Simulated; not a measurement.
**V2O5: pressure series**

Start from V$_{2}$O$_{5}$ (space group Pmmn, No. 59; a = 3.537 Å, b = 11.515 Å, c = 4.365 Å).

Cell and atoms are relaxed at each pressure.

All numbers come from PBEsol (PAW; 420 eV plane waves; no SOC).

Before the change:

* **Width of the top valence band**: 0.65 eV

### Question
The aim is a width of the top valence band between 1.31 eV and 1.42 eV. Which of these changes reaches it?
A) P = 1.5 GPa
B) P = −1 GPa
C) P = 5 GPa
D) P = 0.3 GPa
E) P = 10 GPa

### Answer
E, P = 10 GPa. It gives 1.35 eV; P = −1 GPa gives 0.33 eV; P = 1.5 GPa gives 0.87 eV; P = 5 GPa gives 1.16 eV; P = 0.3 GPa gives 0.70 eV. Changes not listed may reach it too

Relaxations can't break the symmetry they start with, and stability was not tested. The seeded moments were lost for the base. No Hubbard U is applied, and the spin state is the run's own (V2O5 without spin polarisation).
